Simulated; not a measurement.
# A computed series for PbO2: response to strain

The parent structure is PbO$_{2}$ in the rutile structure (space group P4_2/mnm, No. 136; a = 5.082 Å, c = 3.444 Å).

Strains are applied to the cell and any free atomic positions relax.

Computed with DFT with PBE, PAW potentials and a 420 eV plane-wave cutoff, no spin-orbit coupling.

Notes on the quantities. pressure: mean of the normal stresses, compression positive; energy relative to the base: free energy F.

```json
[
 {"case": "base", "shortest interatomic distance": "220.7 pm", "pressure": "0.0 GPa", "energy relative to the base": "0 meV/atom"},
 {"case": "isotropic strain +0.60 %", "shortest interatomic distance": "221.8 pm", "pressure": "-2.0 GPa", "energy relative to the base": "?"},
 {"case": "isotropic strain +1.20 %", "shortest interatomic distance": "222.9 pm", "pressure": "-3.9 GPa", "energy relative to the base": "?"},
 {"case": "isotropic strain +1.80 %", "shortest interatomic distance": "224.0 pm", "pressure": "?", "energy relative to the base": "?"},
 {"case": "isotropic strain +2.40 %", "shortest interatomic distance": "225.0 pm", "pressure": "-7.0 GPa", "energy relative to the base": "+26 meV/atom"},
 {"case": "isotropic strain +3.00 %", "shortest interatomic distance": "226.1 pm", "pressure": "-8.3 GPa", "energy relative to the base": "+39 meV/atom"}
]
```

**Question.** Fill in the withheld entries from the trend.

**Answer.** 
- isotropic strain +0.60 %, energy relative to the base: +1.7 meV/atom
- isotropic strain +1.20 %, energy relative to the base: +6.7 meV/atom
- isotropic strain +1.80 %, pressure: -5.5 GPa
- isotropic strain +1.80 %, energy relative to the base: +15 meV/atom

No phonon test of stability was made. All final runs are without spin polarisation.
